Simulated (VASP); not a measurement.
**K2S: energy against strain**

K2S (antifluorite, Fm-3m, 32.885 Å³/atom and stress up to 0.07 GPa in the relaxed cell, cube axes along x, y and z) under an equal strain ε along x and y, with z held. PBEsol in VASP (plane waves, PAW), 480 eV, 8×8×8 Γ-centred mesh, Gaussian smearing 0.05 eV; ions are relaxed, or left where forces stay under 0.02 eV/Å, within the symmetry of each cell.

Here s stands for strain and y for E less E0.

| strain (%) | E less E0 (meV/atom) |
|---|---|
| -3.00 | ? |
| -1.50 | 2.93 |
| -1.00 | 1.42 |
| -0.50 | 0.46 |
| 0.00 | 0.00 |
| 0.50 | 0.05 |
| 1.00 | 0.58 |
| 1.50 | 1.58 |

Q: Using a parabola, estimate the missing y at s = -3.00 from the other rows, showing the fit.

A: Least squares gives y = 0.002 - 0.4386·s + 1.0010·s². Residuals (row less fit): 0.018, -0.022, -0.012, -0.002, 0.017, 0.016, -0.016; standard error 0.021 (degrees of freedom: 4). Twice the quadratic coefficient over the volume, 2 × 1.0010 meV × 10⁴ × 0.1602 / 32.885 Å³, is the elastic constants 2(C11 + C12) = 97.5 ± 0.9 GPa (± standard error of the fit, which holds the terms cut off). At the withheld row, y = 0.002 - 0.4386 × (-3.0) + 1.0010 × (-3.0)² = 10.327 meV/atom. The calculation gives 10.78 meV/atom, 0.453 meV/atom above the prediction (4.2 % of the range of y in the table). The row lies outside the fitted rows, so this is an extrapolation. From the scatter of the fitted rows alone, a prediction at this place has a standard error of 0.079 meV/atom, so the miss is 5.7 times that.

A polynomial of degree 3 through the 12 other runs of the series gives 10.77 there, so most of the miss is curvature that the fit leaves out. Rows are the converged runs of the series near zero and its far end, less any whose ions stayed unrelaxed beside relaxed ones; series whose fitted rows scatter by over a few per cent of the range, as at a crossing or softening among them, aren't shown in this form. Most that stay on the fit to the last digits aren't either.
